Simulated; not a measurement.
**SrO, response to strain**

The parent structure is SrO in the rock salt structure (space group Fm-3m, No. 225).

```yaml
crystal:
  lattice:
    - [0.00000, 2.59746, 2.59746]
    - [2.59746, 0.00000, 2.59746]
    - [2.59746, 2.59746, 0.00000]
  atoms:
    - { symbol: Sr, position: [0.00000, 0.00000, 0.00000] }
    - { symbol: O, position: [0.50000, 0.50000, 0.50000] }
```

Cartesian axes are those of the cell as printed.

Strains are applied to the cell and any free atomic positions relax; under biaxial strain the out-of-plane vector relaxes too.

The values are results of an electronic-structure code, PBE, PAW, cutoff 420 eV, scalar-relativistic without spin-orbit coupling, not measurements.

Notes on the quantities. pressure: mean of the normal stresses, compression positive.

```json
[
 {"change": "base", "out-of-plane strain": "–", "pressure": "0.0 kbar", "gap character": "–"},
 {"change": "biaxial strain −3.00 %, plane normal [001], relaxed out of plane", "out-of-plane strain": "+1.91 %", "pressure": "44.2 kbar", "gap character": "indirect, Γ → X"},
 {"change": "biaxial strain −2.50 %, plane normal [001], relaxed out of plane", "out-of-plane strain": "+1.57 %", "pressure": "35.6 kbar", "gap character": "indirect, Γ → X"},
 {"change": "biaxial strain −2.00 %, plane normal [001], relaxed out of plane", "out-of-plane strain": "+1.24 %", "pressure": "27.5 kbar", "gap character": "indirect, Γ → X"},
 {"change": "biaxial strain −1.50 %, plane normal [001], relaxed out of plane", "out-of-plane strain": "+0.92 %", "pressure": "19.9 kbar", "gap character": "indirect, Γ → X"},
 {"change": "biaxial strain −1.00 %, plane normal [001], relaxed out of plane", "out-of-plane strain": "+0.60 %", "pressure": "12.9 kbar", "gap character": "indirect, Γ → X"},
 {"change": "biaxial strain +0.50 %, plane normal [001], relaxed out of plane", "out-of-plane strain": "-0.28 %", "pressure": "-5.8 kbar", "gap character": "indirect, Γ → M"},
 {"change": "biaxial strain +1.00 %, plane normal [001], relaxed out of plane", "out-of-plane strain": "-0.56 %", "pressure": "-11.2 kbar", "gap character": "indirect, Γ → M"},
 {"change": "biaxial strain +1.50 %, plane normal [001], relaxed out of plane", "out-of-plane strain": "-0.84 %", "pressure": "-16.2 kbar", "gap character": "indirect, Γ → M"},
 {"change": "biaxial strain +3.00 %, plane normal [001], relaxed out of plane", "out-of-plane strain": "-1.62 %", "pressure": "-29.3 kbar", "gap character": "indirect, Γ → M"}
]
```

Gaps are read on the SCF mesh and a high-symmetry path. Whether these cells are dynamically stable was not tested. k-point labels follow each cell's own Brillouin zone.
